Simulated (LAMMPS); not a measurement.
One set-up with several potentials: 160 C and 160 Si atoms arriving one at a time, 3 ps apart with 0.2 eV each, on 971 to 993 Å² (depending on the potential) of the (111) face of SiC (zinc blende) held at 400 K.

Interatomic potentials used:
- SiC.gw: classical MD, pair style gw, file SiC.gw (LAMMPS)
- SiCGe.tersoff-Si(D)-C: classical MD, pair style tersoff, file SiCGe.tersoff (SiCGe.tersoff-Si(D)-C) (LAMMPS); Tersoff, Phys Rev B, 39, 5566 (1989)
- SiC_1994.tersoff: classical MD, pair style tersoff, file SiC_1994.tersoff (LAMMPS); Tersoff, Phys Rev B, 49, 16349 (1994)
- SiC_Erhart-Albe.tersoff: classical MD, pair style tersoff, file SiC_Erhart-Albe.tersoff (LAMMPS); Erhart and Albe, Phys Rev B, 71, 035211 (2005)

```csv
potential,height,film,roughness,mean coordination inside the film
SiC.gw,6.0 Å,disordered,2.3 Å,3.54
SiCGe.tersoff-Si(D)-C,6.2 Å,disordered,1.8 Å,2.63
SiC_1994.tersoff,5.8 Å,disordered,2.4 Å,3.54
SiC_Erhart-Albe.tersoff,5.7 Å,disordered,1.9 Å,2.47
```

Caution: growth rates of MD are many orders above those of real deposition.

Caution: the coordination counts only neighbours within about 2.3 Å. That is shorter than a normal Si–Si bond, so many Si–Si bonds are left out and the values are too low as full coordination numbers.

Caution: the face is polar, and the species on top of the substrate isn't recorded.

Caution: there is one run per potential, so small differences in height and roughness may be chance.
